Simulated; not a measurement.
## By hand: formation energy of Mo2GeC (P6₃/mmc) from the elements

We look at the formation energy of Mo2GeC (P6₃/mmc) from the elements. Reaction: C (graphite) + Ge (diamond) + 2 Mo (bcc) → Mo2GeC (P6₃/mmc). Negative: the products are lower in energy. The value is per atom of the solid.

Mo2GeC (P6₃/mmc), 8 atoms in the cell; this is a structure built by hand that this text hasn't matched to a measured one; spin state with PBE: run without spin. Conventional cell: a = 3.0995 Å, b = 3.0995 Å, c = 12.5462 Å, α = 90.00°, β = 90.00°, γ = 120.00°.

Setting: static, neutral cells (PAW) whose structures rest at the PBE+D3(BJ) level. The program runs with its default PAW set. Other levels take these structures, unless marked own geometry. The lattices are those relaxed with PBE+D3(BJ), so at other levels the solids can be strained, which adds to the spread. A dispersion term (D3(BJ), or D4 for r2SCAN) was computed beside these levels and is taken off wherever the name lacks it.

Total energies of the cells in eV, at zero smearing width. They compare only within one column; the weights balance every element.

```tsv
cell	atoms	weight	PBE	r2SCAN+D4 (own geometry)
Mo2GeC (P6₃/mmc)	8	+2	-28916.55887	-28981.35515
C (graphite)	4	−1	-1003.71719	-1006.97076
Ge (diamond)	2	−2	-8589.95547	-8606.03524
Mo (bcc)	1	−8	-4956.01128	-4967.79763
```

PBE: 2 × (-28916.55887) − (-1003.71719) − 2 × (-8589.95547) − 8 × (-4956.01128) = -1.399 eV; dividing by 16 atoms gives -0.09 eV/atom.

r2SCAN+D4 (own geometry): 2 × (-28981.35515) − (-1006.97076) − 2 × (-8606.03524) − 8 × (-4967.79763) = -1.288 eV; dividing by 16 atoms gives -0.08 eV/atom.

What follows from the PBE value: A formula unit of Mo2GeC has 4 atoms, so it forms with -0.0875 × 4 = -0.350 eV, or -33.8 kJ/mol at 96.485 kJ/mol per eV.
